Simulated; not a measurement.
Output of an unnamed-code run (abridged):

```
WARN dft: RAYON_NUM_THREADS=1 ignored (pool sized by the plan → 1); use --threads N
Pseudopotentials: kind: paw
Pseudopotential: In, paw, valence charge 13
Pseudopotential: Fe, paw, valence charge 16
Pseudopotential: Cu, paw, valence charge 19
Pseudopotential: Se, paw, valence charge 16
Crystal: 8 atoms, lattice volume = 186.411 Å³
Basis set: ecut = 420.4159175005146 eV, 3691 PW (Γ), exchange–correlation on 96×96×96 points (8 copies of the dense FFT grid, shifted against one another)
Bands: 81, of which v1, the nominal top of the filled ones, is band 66 counted from 1 (65 counted from 0)
Symmetry: 8 space group operations
Space group: I-42m (ITA 121), of the structure as read, at distance tolerance 5.7e-5 Å
Magnetic group: BNS 121.327 (UNI 987), of the structure as read, at distance tolerance 5.7e-5 Å
k-points: 40 of 343 (time reversal used)
PAW frozen core: In, regenerated for the run's functional, and the local potential with it
PAW frozen core: Fe, regenerated for the run's functional, and the local potential with it
PAW frozen core: Cu, regenerated for the run's functional, and the local potential with it
PAW frozen core: Se, regenerated for the run's functional, and the local potential with it
Initial density: superposition of atomic densities (chi_scale 0.1, normalization cell, long waves kept (reshape's long-wave potential 0.02 eV rms))
Starting moments: Σ|m| = 4 μB on 1 of 8 sites
Initial wavefunctions: pseudopotential atomic-orbital guess
Eigensolver: davidson
Functional: x = pbesol(κ = 0.804, μ = 0.12345679012345678), c = pbesol(β = 0.046)
SCF iter   1: F=—  HF=-44854.948470 eV  |F-HF|=—  |Δ(HF+E_count)|=         —  Δρ=1.11e-1 (↑1.08e-1 ↓1.11e-1)  dr2=7.07e1  dr2_m=7.75e-1  M=3.123 μB ∫|m|=3.336 μB  β_m=0.30  ethr=3.10e-3  ⟨swp⟩=5.7  Hψ=22813  notcnv=0  defer=53
Mixer restart at iter 1: flushing history
all-band conjugate gradients solve this SCF's bands
preconditioner: auto → Kerker (q_TF=auto, 2.573 Å⁻¹)
spin=Collinear: Kerker preconditioning applied to the charge; magnetization (m = ρ↑ − ρ↓) channel mixes plain (no charge-response kernel on spin).
SCF iter   2: F=—  HF=-44853.800887 eV  |F-HF|=—  |Δ(HF+E_count)|=    1.15e0  Δρ=4.90e-2 (↑4.79e-2 ↓4.90e-2)  dr2=9.30e0  dr2_m=1.13e-1  M=4.658 μB ∫|m|=4.667 μB  β_m=0.26  ethr=3.10e-3  ⟨swp⟩=3.6  Hψ=15954  notcnv=0  defer=572
   [... lines left out ...]
SCF iter  21: F=—  HF=-44850.658298 eV  |F-HF|=—  |Δ(HF+E_count)|=   1.02e-7  S|Δr|=    0.00e0  Δρ=1.60e-5 (↑5.12e-6 ↓1.60e-5)  dr2=9.67e-7  dr2_m=6.83e-8  M=4.192 μB ∫|m|=4.217 μB  β_m=0.85  ethr=4.53e-10  ⟨swp⟩=2.5  Hψ=9974  notcnv=0  defer=745
SCF iter  22: F=—  HF=-44850.658298 eV  |F-HF|=—  |Δ(HF+E_count)|=  3.64e-10  S|Δr|=    0.00e0  Δρ=1.21e-5 (↑2.22e-6 ↓1.21e-5)  dr2=4.27e-7  dr2_m=4.97e-8  M=4.191 μB ∫|m|=4.216 μB  β_m=0.66  ethr=4.53e-10  ⟨swp⟩=2.0  Hψ=7483  notcnv=0  defer=745
SCF iter  23: F=—  HF=-44850.658298 eV  |F-HF|=—  |Δ(HF+E_count)|=   2.26e-8  S|Δr|=    0.00e0  Δρ=9.57e-6 (↑2.58e-6 ↓9.57e-6)  dr2=3.03e-7  dr2_m=3.29e-8  M=4.191 μB ∫|m|=4.216 μB  β_m=0.76  ethr=3.26e-10  ⟨swp⟩=2.0  Hψ=6140  notcnv=0  defer=745
SCF iter  24: F=-44850.658298 eV  HF=-44850.658298 eV  |F-HF|=7.63e-8  |Δ(HF+E_count)|=   7.58e-9  S|Δr|=    0.00e0  Δρ=4.76e-6 (↑1.51e-6 ↓4.76e-6)  dr2=8.49e-8  dr2_m=7.07e-9  M=4.191 μB ∫|m|=4.216 μB  ethr=7.63e-11  ⟨swp⟩=8.4  Hψ=27846  notcnv=0
SCF 1 converged in 24 iterations: F = -44850.658298 eV  dr2 = 8.49e-8
Stability not checked (fill_not_monotonic)
SCF converged after 24 iterations
Magnetization: 4.1914 μB (67.5957 up, 63.4043 down)
Absolute magnetization: 4.2087 μB (∫|ρ↑−ρ↓|, with the PAW one-centre terms)
Spin contamination: 0.1514 ħ² per cell (⟨S²⟩ above its minimum at these occupations)
Per-site moments (μB) at R_I (Å): [(0.019144846396834767, 1.090075369948626), (3.1875436879700016, 0.9942985240216035), (0.0679531251317467, 1.0017835962348252), (0.06795312513174658, 1.0017835962348252), (0.06723084582122275, 0.9942985240216035), [...]
Free energy (F): -44850.658298 eV
Harris-Foulkes:  -44850.658298 eV  (|F-HF|=7.63e-8)
Internal energy: -44850.656478 eV  (E = F + TS)
E sigma→0 (E₀):  -44850.657691 eV
Entropy (-TS):   -0.001820 eV (-0.227 meV/atom)
Fermi energy:    7.955476 eV
--- Per-component energies (eV) ---
  E_band       = -3021.525629
  E_kinetic    = 1503.974390
  E_local      = -27539.925724  (includes V_loc(G=0)·N_el)
  E_nonlocal   = 1009.941136
  E_hartree    = 12810.054540
  E_xc         = -719.792213
  E_vxc        = -761.031213  (∫ρ·V_xc dr)
  E_paw        = -17401.566035  (= ΣΔE_a)
  E_vpaw       = -2854.595178  (= ΣTr[D̂ρ^β])
  E_aug_tail   = -0.000422  (compensation charges beyond the density's cutoff)
  E_ewald      = -14518.203468
  E_core_change = 4.861318  (= ΣΔE_core)
  E_smearing   = -0.001820  (= −TS)
  E_closure    = -0.000000  (closes the sum)
  Σ components = -44850.658298   (vs F -44850.658298, Δ=0.00e0)
--- Forces (eV/Å), atoms counted from 1 ---
  atom   1  In    -0.00000000     0.00000000     0.00000000
  atom   2  Fe    -0.00000000    -0.00000000     0.00000000
  atom   3  Cu     0.00000000     0.00000000     0.00000000
  atom   4  Cu     0.00000000    -0.00000000    -0.00000000
  atom   5  Se    -0.05414926    -0.05414926    -0.04232123
  atom   6  Se    -0.05414926     0.05414926     0.04232123
   [... lines left out ...]
--- Stress (GPa, compression-positive) ---
       -3.058517       0.000000       0.000000
        0.000000      -3.058517      -0.000000
        0.000000      -0.000000      -3.372726
  P = ⅓ Tr σ = -3.1633 GPa (-31.633 kbar)
  The stress holds the Pulay correction. Without it, at fixed plane waves, as pw.x and ABINIT print it: P = -3.2072 GPa
--- Band table (eV; the first three rows and the last of 80) ---
  k-point 0 ↑: bands = ["-103.6279", "-103.6279", "-81.1795", "-61.1866", "-61.1866", "-61.1865", "-61.1865", "-61.1402", "-61.1402", "-47.4332", "-47.4332", "-47.2098", "-39.7708", "-39.7707", "-39.7705", "-39.7705", "-39.7532", "-39.7529", [...]
  k-point 1 ↑: bands = ["-103.6279", "-103.6279", "-81.1795", "-61.1866", "-61.1866", "-61.1866", "-61.1865", "-61.1402", "-61.1402", "-47.4332", "-47.4332", "-47.2098", "-39.7708", "-39.7707", "-39.7705", "-39.7705", "-39.7532", "-39.7529", [...]
  k-point 2 ↑: bands = ["-103.6279", "-103.6279", "-81.1795", "-61.1866", "-61.1866", "-61.1866", "-61.1865", "-61.1402", "-61.1402", "-47.4332", "-47.4332", "-47.2098", "-39.7707", "-39.7707", "-39.7705", "-39.7705", "-39.7532", "-39.7529", [...]
  k-point 39 ↓: bands = ["-103.5647", "-103.5646", "-77.5510", "-61.1192", "-61.1192", "-61.1191", "-61.1191", "-61.0885", "-61.0885", "-43.8264", "-43.8264", "-43.7690", "-39.7565", "-39.7562", "-39.7560", "-39.7560", "-39.7383", "-39.7378", [...]
```

The structure:

```xyz
8
Lattice="-2.8615 2.8615 5.6913 2.8615 -2.8615 5.6913 2.8615 2.8615 -5.6913" Properties=species:S:1:pos:R:3 pbc="T T T"
In     0.0000     0.0000     5.6913
Fe     0.0000     0.0000     0.0000
Cu     2.8615     0.0000     2.8456
Cu     0.0000     2.8616     2.8456
Se     1.3283     1.3283    -1.5105
Se    -1.5333     1.5333     7.2017
Se     1.5333     1.5333     4.1808
Se     1.5333    -1.5333     7.2017
```
Moments meant for the start (each program seeds them in its own way; μB, in the order of the atoms In Fe Cu Cu Se Se Se Se): 0.0 4.0 0.0 0.0 0.0 0.0 0.0 0.0.

Task: Reconstruct the input of this run.

Result: Other spellings and defaults could give the same log, and not every line can be read from it. The input that was run (DFT, PBEsol, plane waves, PAW files made with PBE):

Unnamed-code input:
```yaml
crystal:
  lattice:
    - [-2.86155000, 2.86155000, 5.69127500]
    - [2.86155000, -2.86155000, 5.69127500]
    - [2.86155000, 2.86155000, -5.69127500]
  atoms:
    - { symbol: In, position: [0.50000000, 0.50000000, 0.00000000] }
    - { symbol: Fe, position: [0.00000000, 0.00000000, 0.00000000], spin: 4.0 }
    - { symbol: Cu, position: [0.25000000, 0.75000000, 0.50000000] }
    - { symbol: Cu, position: [0.75000000, 0.25000000, 0.50000000] }
    - { symbol: Se, position: [0.09939000, 0.09939000, 0.46418000] }
    - { symbol: Se, position: [0.90061000, 0.36479000, 0.00000000] }
    - { symbol: Se, position: [0.63521000, 0.63521000, 0.53582000] }
    - { symbol: Se, position: [0.36479000, 0.90061000, 0.00000000] }
basis:
  ecutwfc: 30.9 Ry
kpoints:
  mp_grid: { grid: [7, 7, 7] }
hamiltonian:
  xc: pbesol
  pseudopotentials: { paw: { folder: ./paw }, kind: paw }
magnetization:
  spin_polarized: true
scf:
  occupations: { method: cold, width: 0.0073 Ry }
output:
  forces: true
  eigenvalues: true
  stress: true
```

The starting cell comes from a database of computed structures (which also holds hypothetical and non-ambient phases and stackings), without a prior relaxation at this level. With one magnetic atom in the cell only a parallel order is possible. With a pressure of about -3 GPa the cell is away from its equilibrium volume at this level. The unnamed code's pressure includes its estimate of the finite-basis (Pulay) stress.

The unnamed code is a program for electronic structure.
